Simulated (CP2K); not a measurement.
**Parameter sweep on TiO2 (Pnma, 24 atoms in the cell)**

```yaml
crystal:
  lattice:
    - [8.88288, 0.00000, 0.00000]
    - [0.00000, 2.96845, 0.00000]
    - [0.00000, 0.00000, 10.66477]
  atoms:
    - { symbol: Ti, position: [0.05051, 0.75000, 0.88196] }
    - { symbol: Ti, position: [0.94949, 0.25000, 0.11804] }
    - { symbol: Ti, position: [0.44949, 0.25000, 0.38196] }
    - { symbol: Ti, position: [0.55051, 0.75000, 0.61804] }
    - { symbol: Ti, position: [0.08899, 0.75000, 0.39953] }
    - { symbol: Ti, position: [0.91101, 0.25000, 0.60047] }
    - { symbol: Ti, position: [0.41101, 0.25000, 0.89953] }
    - { symbol: Ti, position: [0.58899, 0.75000, 0.10047] }
    - { symbol: O, position: [0.02742, 0.25000, 0.28490] }
    - { symbol: O, position: [0.97258, 0.75000, 0.71510] }
    - { symbol: O, position: [0.47258, 0.75000, 0.78490] }
    - { symbol: O, position: [0.52742, 0.25000, 0.21510] }
    - { symbol: O, position: [0.07553, 0.75000, 0.07190] }
    - { symbol: O, position: [0.92447, 0.25000, 0.92810] }
    - { symbol: O, position: [0.42447, 0.25000, 0.57190] }
    - { symbol: O, position: [0.57553, 0.75000, 0.42810] }
    - { symbol: O, position: [0.11312, 0.25000, 0.51311] }
    - { symbol: O, position: [0.88688, 0.75000, 0.48689] }
    - { symbol: O, position: [0.38688, 0.75000, 0.01311] }
    - { symbol: O, position: [0.61312, 0.25000, 0.98689] }
    - { symbol: O, position: [0.20050, 0.25000, 0.85964] }
    - { symbol: O, position: [0.79950, 0.75000, 0.14036] }
    - { symbol: O, position: [0.29950, 0.75000, 0.35964] }
    - { symbol: O, position: [0.70050, 0.25000, 0.64036] }
```

Base run A: LDA (Pade form), GPW, DZVP-MOLOPT-SR-GTH basis, GTH-PADE potentials (GTH_POTENTIALS) run with CP2K 2026.2, self-consistent single point.

Its settings: CUTOFF = 600 Ry; REL_CUTOFF = 40 Ry; KPOINTS/SCHEME = MONKHORST-PACK 3 7 2; GAMMA_CENTERED = T; XC_FUNCTIONAL = PADE; Ti/BASIS_SET = DZVP-MOLOPT-SR-GTH; Ti/POTENTIAL = GTH-PADE-q12; O/BASIS_SET = DZVP-MOLOPT-SR-GTH; O/POTENTIAL = GTH-PADE-q6; METHOD = GPW; EPS_DEFAULT = 1e-11; NGRIDS = 5; SCF_GUESS = ATOMIC; EPS_SCF = 1e-07; MAX_SCF = 100; ADDED_MOS = 30; MIXING/METHOD = BROYDEN_MIXING; MIXING/ALPHA = 0.2; MIXING/NBUFFER = 12; MIXING/BETA = 1.5 1/bohr.

The starting cell comes from a database of computed structures (which also holds hypothetical and non-ambient phases and stackings), without a prior relaxation at this level. Values carry the incompleteness of an atom-centred basis. In the base run, with a pressure of about -8 GPa the cell is away from its equilibrium volume at this level.

ΔF is the free energy per atom less that of run A. A dash stands where there is no value to compare (another energy zero or no entropy term, no result, no spin, no clean gap, or a mesh too coarse for one). 

Runs:
- B: MIXING/METHOD: BROYDEN_MIXING → DIRECT_P_MIXING; MIXING/NBUFFER: 12 → default; MIXING/BETA: 1.5 1/bohr → default
- C: MIXING/METHOD: BROYDEN_MIXING → KERKER_MIXING
- D: MIXING/METHOD: BROYDEN_MIXING → PULAY_MIXING
- E: MIXING/METHOD: BROYDEN_MIXING → MULTISECANT_MIXING
- F: MIXING/METHOD: BROYDEN_MIXING → MODIFIED_BROYDEN_MIXING
- G: MIXING/METHOD: BROYDEN_MIXING → NEW_PULAY_MIXING

```json
[
 {"run": "A", "ΔF (meV/atom)": "0.00", "pressure (GPa)": "-8.19", "largest force (eV/Å)": "0.480", "gap on the mesh (eV)": "2.405", "iterations": "28", "ending": "converged"},
 {"run": "B", "ΔF (meV/atom)": "0.00", "pressure (GPa)": "-8.19", "largest force (eV/Å)": "0.480", "gap on the mesh (eV)": "2.405", "iterations": "28", "ending": "converged"},
 {"run": "C", "ΔF (meV/atom)": "–", "pressure (GPa)": "–", "largest force (eV/Å)": "–", "gap on the mesh (eV)": "–", "iterations": "100", "ending": "not converged"},
 {"run": "D", "ΔF (meV/atom)": "0.00", "pressure (GPa)": "-8.19", "largest force (eV/Å)": "0.480", "gap on the mesh (eV)": "2.405", "iterations": "20", "ending": "converged"},
 {"run": "E", "ΔF (meV/atom)": "–", "pressure (GPa)": "–", "largest force (eV/Å)": "–", "gap on the mesh (eV)": "–", "iterations": "56", "ending": "not converged"},
 {"run": "F", "ΔF (meV/atom)": "0.00", "pressure (GPa)": "-8.19", "largest force (eV/Å)": "0.480", "gap on the mesh (eV)": "2.405", "iterations": "23", "ending": "converged"},
 {"run": "G", "ΔF (meV/atom)": "0.00", "pressure (GPa)": "-8.19", "largest force (eV/Å)": "0.480", "gap on the mesh (eV)": "2.405", "iterations": "27", "ending": "converged"}
]
```

Runs B, D, F, G gave the same state as A (within 1 meV/atom). Runs C, E gave no result. The fewest iterations to that state were 20 (D); the most were 28.
